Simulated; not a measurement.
Starting geometry of a relaxation of a model of amorphous Si24O47F2, as a machine-learned potential (CHGNet) left it. It is a model cell: composition and starting density were chosen by hand, and all elements were melted together.

```
CELL_PARAMETERS angstrom
     10.32905     0.00000     0.00000
      0.00000    10.32905     0.00000
      0.00000     0.00000    10.32905
ATOMIC_POSITIONS crystal
  Si 0.82283 0.42279 0.27230
  Si 0.43194 0.29671 0.97100
  Si 0.69374 0.28436 0.04562
  Si 0.13037 0.05450 0.91096
  Si 0.83213 0.68425 0.93251
  Si 0.86376 0.93017 0.81078
  Si 0.67095 0.43514 0.54576
  Si 0.41626 0.01099 0.87045
  Si 0.05363 0.51761 0.94740
  Si 0.81176 0.96581 0.50755
  Si 0.40020 0.57385 0.55140
  Si 0.65192 0.98655 0.03284
  Si 0.22396 0.16800 0.15843
  Si 0.38580 0.04813 0.58604
  Si 0.78620 0.69894 0.19979
  Si 0.22022 0.59348 0.40752
  Si 0.62726 0.17167 0.46189
  Si 0.60413 0.85983 0.30972
  Si 0.10471 0.41301 0.22529
  Si 0.18230 0.24568 0.67896
  Si 0.28645 0.49556 0.79300
  Si 0.02949 0.79883 0.37008
  Si 0.80982 0.43428 0.82044
  Si 0.30109 0.93309 0.33652
  O  0.64346 0.13931 0.05360
  O  0.01057 0.96959 0.85481
  O  0.38818 0.41182 0.87547
  O  0.51895 0.93280 0.96240
  O  0.31430 0.18457 0.61984
  O  0.74469 0.56129 0.88903
  O  0.91945 0.75732 0.26349
  O  0.55659 0.36259 0.04368
  O  0.16016 0.26996 0.25950
  O  0.96737 0.44370 0.83603
  O  0.36564 0.59870 0.70361
  O  0.76475 0.30827 0.90440
  O  0.28921 0.96835 0.49053
  O  0.60565 0.29269 0.55832
  O  0.76906 0.97862 0.92634
  O  0.28903 0.47179 0.49027
  O  0.44710 0.87282 0.31144
  O  0.66067 0.94223 0.18565
  O  0.97404 0.41845 0.31282
  O  0.32657 0.25600 0.07865
  O  0.68861 0.88535 0.44456
  O  0.29891 0.05816 0.24056
  O  0.19872 0.53653 0.26146
  O  0.76314 0.75719 0.05369
  O  0.97410 0.64576 0.99084
  O  0.42584 0.97065 0.71766
  O  0.78437 0.30620 0.17334
  O  0.19849 0.39762 0.70699
  O  0.74488 0.43966 0.40745
  O  0.34630 0.68791 0.44975
  O  0.16406 0.85589 0.30409
  O  0.44950 0.16669 0.88004
  O  0.08451 0.66945 0.44885
  O  0.85350 0.77295 0.80516
  O  0.77553 0.11514 0.46121
  O  0.18963 0.57169 0.89014
  O  0.81937 0.97569 0.66587
  O  0.77054 0.44276 0.66788
  O  0.11359 0.10632 0.06032
  O  0.79980 0.54578 0.17905
  O  0.26751 0.97448 0.91192
  O  0.14291 0.17799 0.81452
  O  0.95245 0.90648 0.46001
  O  0.07529 0.42141 0.07025
  O  0.65019 0.71188 0.27928
  O  0.51883 0.06959 0.50648
  O  0.55390 0.54174 0.54344
  F  0.06661 0.22474 0.57732
  F  0.58909 0.21471 0.31761
```

Level of theory: PBE, scalar-relativistic without spin-orbit coupling (plane waves to 420 eV, PAW). Sampling: the zone centre alone; Fermi-Dirac width 0.02 eV; no spin polarisation. The cell is held.

Cut-offs for bonds: Si-Si 2.60 Å, Si-O 1.90 Å, Si-F 2.02 Å, O-O 1.58 Å, O-F 1.48 Å, F-F 1.37 Å. Two cations that share two anions don't count as bonded, nor two that share one unless they lie closer than Si-Si 2.38 Å.

Q: What does the relaxation do?

A: The energy falls by 1 meV/atom in 7 steps, and the largest force component goes from 0.42 to 0.026 eV/Å. The calculation finished and met its thresholds. Stress components of up to 4.6 GPa stay. Mean coordination at one set of cut-offs (metal atoms count anions alone where O, N, F or Cl are present): Si 4.00 to 4.00, O 2.00 to 2.00, F 1.00 to 1.00.

Q: Which 12 atoms move most, and how (Å, apart from the cell's own change and a common shift)?

A: 
```
atom     dx     dy     dz
----  -----  -----  -----
F72   -0.05  -0.08   0.09
O29   -0.05  -0.08   0.06
O65    0.05   0.03   0.09
O44   -0.01  -0.07  -0.07
O61    0.07   0.05   0.02
O50   -0.01  -0.08   0.04
F73   -0.06  -0.05   0.03
O39    0.06   0.06   0.02
O66   -0.01   0.00   0.09
O63   -0.02  -0.05   0.07
O35   -0.03  -0.05  -0.06
O40   -0.05   0.01  -0.06
```
